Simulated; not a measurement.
N on the 1x1 (111) surface of fcc Au (the real clean face reconstructs), one in a 2x2 cell: adsorption energies (eV for each) against ½ N2(g) (plane waves, PAW). Structures relaxed with PBE; the other functionals are single points on them, with slab and gas at the same level. No dispersion, zero-point or thermal terms. Rows are starts at which the adsorbate stayed; left out, since it moved away, changed or didn't bind there, or the run didn't converge: bridge Au-Au (span 2.9 Å).

Set-up: 17 atoms, 7.2 Å thick at the start under the adsorbate (thin: gaps and levels are the slab's own); mesh 6x6x1; 0.1 eV smearing; dipole correction on; 8 atoms held, the rest relaxed; each run with such symmetry as its start has; spin-polarised, no spin-orbit, no U, no dispersion correction.

```csv
site,PBE,RPBE,r2SCAN
top Au,4.20,4.23,…
hollow Au-Au-Au over Au at depth 2.4 Å,2.85,3.10,…
hollow Au-Au-Au over Au at depth 4.8 Å,2.55,2.84,…
```

Question: Fill in the missing entries.

Answer: 
- top Au, r2SCAN: 3.96
- hollow Au-Au-Au over Au at depth 2.4 Å, r2SCAN: 2.88
- hollow Au-Au-Au over Au at depth 4.8 Å, r2SCAN: 2.54

RPBE moves the energies by 0.19 eV on average against PBE and puts 'hollow Au-Au-Au over Au at depth 4.8 Å' lowest, as PBE does. r2SCAN moves the energies by -0.07 eV on average against PBE and puts 'hollow Au-Au-Au over Au at depth 4.8 Å' lowest, as PBE does.

The program is a code for electronic structure.
